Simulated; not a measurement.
For BaF2 (Pnma, No. 62, 12 atoms in the cell; start mp-555585; a measured phase of this formula has another space group), PBEsol (PAW) gives:

```
Item                    Value
---------------  ------------
cohesive energy  5.49 eV/atom
band gap              7.05 eV
```

**Question.** What does r²SCAN+rVV10 (plane waves, PAW) give for the same quantities?

**Answer.** 
- cohesive energy: 5.55 eV/atom (grows by 0.06 eV/atom)
- band gap: 7.72 eV (grows by 0.67 eV)

Changes are worked out from the printed values.

Unless a cell is named, each level is at its own relaxed cell (PBEsol 17.46, r²SCAN+rVV10 17.53 Å³/atom).

Spin–orbit coupling is included only where a level's name says +SOC; with heavier elements it mostly lowers gaps and can invert bands. Density-functional gaps are differences of (generalised) Kohn–Sham levels.

Caveats: the relaxation could not lower the start's symmetry, so the cell can be a saddle point above a distorted one (PBEsol, r²SCAN+rVV10). The program's density-functional and Hartree–Fock values are scalar-relativistic unless marked +SOC, with PAW data made under PBE.

A start named mp-… is a Materials Project structure, which need not be a measured phase.
